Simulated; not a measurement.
# Response to strain in CsPbBr3

Start from CsPbBr₃ in the cubic perovskite structure (space group Pm-3m, No. 221; a = 6.0028 Å). Axes: x, y, z lie along the cube axes.

Strains are applied to the cell and any free atomic positions relax; under biaxial strain the out-of-plane vector relaxes too; under stress the whole cell relaxes.

Calculations: Kohn–Sham DFT with the PBE functional, run with PAW and 420 eV plane waves, spin-orbit coupling left out, earlier PAW set.

Notes on the quantities. energy relative to the base: free energy F.

```json
[
 {"case": "base", "shortest interatomic distance": "3.001 Å", "band gap": "1.79 eV", "energy relative to the base": "0 meV/atom"},
 {"case": "biaxial strain +2.31 %, plane normal [111], relaxed out of plane", "shortest interatomic distance": "3.020 Å", "band gap": "1.75 eV", "energy relative to the base": "+2.8 meV/atom"},
 {"case": "uniaxial strain ε_yy = −1.07 %", "shortest interatomic distance": "2.969 Å", "band gap": "1.73 eV", "energy relative to the base": "+0.7 meV/atom"},
 {"case": "uniaxial strain ε_zz = +5.95 %", "shortest interatomic distance": "3.001 Å", "band gap": "1.74 eV", "energy relative to the base": "+16 meV/atom"},
 {"case": "tensor shear ε_yz = −2.76 %", "shortest interatomic distance": "3.001 Å", "band gap": "1.71 eV", "energy relative to the base": "+1.8 meV/atom"},
 {"case": "tensor shear ε_xy = +1.06 %", "shortest interatomic distance": "3.001 Å", "band gap": "1.76 eV", "energy relative to the base": "+0.3 meV/atom"},
 {"case": "uniaxial stress, 1 GPa tension along x", "shortest interatomic distance": "2.990 Å", "band gap": "1.73 eV", "energy relative to the base": "+4.1 meV/atom"},
 {"case": "tensor shear ε_xy = +1.85 %", "shortest interatomic distance": "3.001 Å", "band gap": "1.74 eV", "energy relative to the base": "+0.8 meV/atom"}
]
```

Spin-orbit coupling, missing from the scalar runs, can matter with Pb. Beyond what the load breaks, stability against distortions was not tested. Many cubic perovskites are stable only at high temperature; tilts and polar distortions were not tested. This is not the structure that CsPbBr3 has at room temperature and ambient pressure.
